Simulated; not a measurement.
Several settings converged on ZnS (P3m1, 4 atoms in the cell)

```xyz
4
Lattice="1.9004 -3.2917 0.0000 1.9004 3.2917 0.0000 0.0000 0.0000 6.2287" Properties=species:S:1:pos:R:3 pbc="T T T"
Zn     1.9004    -1.0972     3.1643
Zn     1.9004     1.0972     0.0000
S      1.9004    -1.0972     5.4501
S      1.9004     1.0972     2.3358
```

Base method: PBEsol, default PAW files made with PBE (plane waves).

Base settings: basis.ecutwfc = 420 eV; kpoints.mp_grid.grid = 8 8 4; hamiltonian.xc = pbesol; hamiltonian.pseudopotentials = {kind: paw} (the program's default PAW files); scf.occupations.method = fermi_dirac; scf.occupations.width = 0.02 eV.

The count of work is k-points × plane waves × bands × iterations; it is no time. 

**The cutoff for other potential files**

Level: DFT, PBEsol, plane waves, harder PAW files (source: dft) made with PBE.

In this ladder: hamiltonian.pseudopotentials = {kind: paw, source: dft}.

The second cell is the first with its lattice scaled by 0.98.

The mesh stays at the base's, so the ladder's end is converged at best in this setting alone.

The first pressure column holds the program's estimate of the finite-basis (Pulay) stress, which hides part of the cutoff error; the other is without it.

Only quantities that move along the ladder and can be compared are tabulated.

| basis.ecutwfc | free energy less the last step's (meV/atom) | energy of the compressed cell less the first (meV/atom) | pressure (GPa) | pressure without the Pulay estimate (GPa) | largest difference of a force vector from the last step's (eV/Å) | count of work / last |
|---|---|---|---|---|---|---|
| 295 eV | 13590.34 | 36.08 | -0.21 | -558.87 | 0.030 | 0.12 |
| 365 eV | 2196.84 | 14.91 | -0.58 | -118.36 | 0.016 | 0.16 |
| 460 eV | 143.51 | 10.94 | -0.90 | -12.24 | 0.001 | 0.21 |
| 560 eV | 3.84 | 10.49 | -0.97 | -1.46 | 0.000 | 0.27 |
| 660 eV | 0.33 | 10.42 | -0.98 | -0.98 | 0.000 | 0.35 |
| 790 eV | 0.20 | 10.42 | -0.98 | -0.98 | 0.000 | 0.47 |
| 990 eV | 0.09 | 10.42 | -0.98 | -0.98 | 0.000 | 0.65 |
| 1320 eV | 0.00 | 10.41 | -0.98 | -0.98 | 0.000 | 1.0 |

Coarsest basis.ecutwfc that holds the forces within 0.01 eV/Å of the last step, with all finer ones: 460 eV, at 0.21 of the last step's count of work; the step before is off by 0.016 eV/Å.

Coarsest basis.ecutwfc that holds the free energy within 5 meV/atom of the last step, with all finer ones: 560 eV, at 0.27 of the last step's count of work; the step before is off by 140 meV/atom.

Coarsest basis.ecutwfc that holds the energy of the compressed cell less the first within 1 meV/atom of the last step, with all finer ones: 460 eV, at 0.21 of the last step's count of work; the step before is off by 4.5 meV/atom.

The energy difference between the two cells stays within 1 meV/atom of the last step's from 460 eV on, the total only from 660 eV on: much of the error is common to both cells and cancels.

At the lowest cutoff the pressure without the Pulay estimate lies 558 GPa under the last step's, the usual sign of Pulay stress in an incomplete plane-wave basis.

**The density cutoff**

The mesh stays at the base's, so the ladder's end is converged at best in this setting alone.

Only quantities that move along the ladder and can be compared are tabulated.

```csv
basis.ecutrho_ratio,free energy less the last step's (meV/atom),pressure (GPa)
2,-6.76,-0.64
3,-0.11,-0.98
4,0.00,-0.99
5,0.00,-0.99
6,0.00,-0.99
8,0.00,-0.99
10,0.00,-0.99
12,0.00,-0.99
16,0.00,-0.99
```

Coarsest basis.ecutrho_ratio that holds the free energy within 1 meV/atom of the last step, with all finer ones: 3; the step before is off by 6.8 meV/atom.

Coarsest basis.ecutrho_ratio that holds the pressure within 0.05 GPa of the last step, with all finer ones: 3; the step before is off by 0.35 GPa.

**The relaxed cell against the cutoff**

On ZnS (P6_3mc, 4 atoms in the cell): atoms on their sites.

In this ladder: relax = cell and atoms.

The mesh stays at the base's, so the ladder's end is converged at best in this setting alone.

Only quantities that move along the ladder and can be compared are tabulated.

```csv
basis.ecutwfc,relaxed volume (Å³/atom),relaxation steps
210 eV,19.178,28
250 eV,19.451,8
295 eV,19.323,9
355 eV,19.249,4
420 eV,19.222,4
505 eV,19.220,4
630 eV,19.220,4
840 eV,19.220,4
```

Coarsest basis.ecutwfc that holds the relaxed volume within 0.019 Å³/atom of the last step, with all finer ones: 420 eV; the step before is off by 0.030 Å³/atom.

At the lowest cutoff the cell relaxes to a volume 0.2 % smaller than at the highest. The program relaxes on a stress corrected for the finite basis.

On the base run: the starting cell has typed, rounded lattice constants, without a prior relaxation at this level. Its lattice was rescaled by up to half a per cent. One atom was moved a little off its site on purpose.

Keys are those of the program.
